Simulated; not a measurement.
Take KNbO3 in the cubic perovskite structure (space group Pm-3m, No. 221; a = 3.986 Å) as the base.

Level of theory: PBEsol (PAW; 420 eV plane waves; no spin-orbit coupling).

For the base:

```
Item                                   Result
----------------------------  ---------------
Gap between the host's bands          1.53 eV
Gap character                 indirect, R → Γ
```

It is then changed as follows: electron doping at 2.0×10^22 cm⁻³ (1.27 per cell), with a uniform compensating background at fixed cell and a 300 K Fermi–Dirac width.

Q: Predict the new gap between the host's bands.

A: The gap between the host's bands goes up by 1.02 eV, from 1.53 eV to 2.55 eV.

Q: What happens to the Fermi level from band edge?

A: The Fermi level relative to the doped band's edge (positive inside the band; to 0.05 eV) amounts to +1.50 eV.

Q: What does the calculation give for the gap character after the change?

A: The gap character is still indirect, R → Γ.

Carriers are added with a uniform compensating background; total energy and stress of such cells depend on the potential's zero and are not compared; many-body gap narrowing is missing at this level. Stability against distortions was not tested. Many cubic perovskites are stable only at high temperature; tilts and polar distortions were not tested. This is not the structure that KNbO3 has at room temperature and ambient pressure.
